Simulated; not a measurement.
```
InP
1.0
    0.02217     2.94069     2.94069
    2.94069     0.02217     2.94069
    2.94069     2.94069     0.02217
In P
1 1
Direct
  0.00066   0.00066   0.00066
  0.24934   0.24934   0.24934
```

All values below come from r2SCAN with spin-orbit coupling, rigid bands (plane waves, PAW). Condition of this run: biaxial stress in (111) of 1 GPa (compression positive) (the target of the relaxation). How the cell was made: cell and atoms relaxed with PBEsol, then loaded as said.

Q: Predict the hole conductivity mass (n e² τ/σxx) at 300 K, with the current and field along a cubic axis (x, y and z are equivalent).

A: 0.51 mₑ. This is not the mass in every direction: under this load the holes are heavier along [111] and lighter in the (111) plane.

Q: Predict the electron conductivity mass (n e² τ/σxx) at 300 K, again along a cubic axis.

A: 0.093 mₑ.

Q: And the band gap?

A: 1.11 eV at this level; semilocal functionals usually fall short of the measured gap.

Rigid bands, one relaxation time for all states, no polarons. Geometry: cell and atoms relaxed with PBEsol.
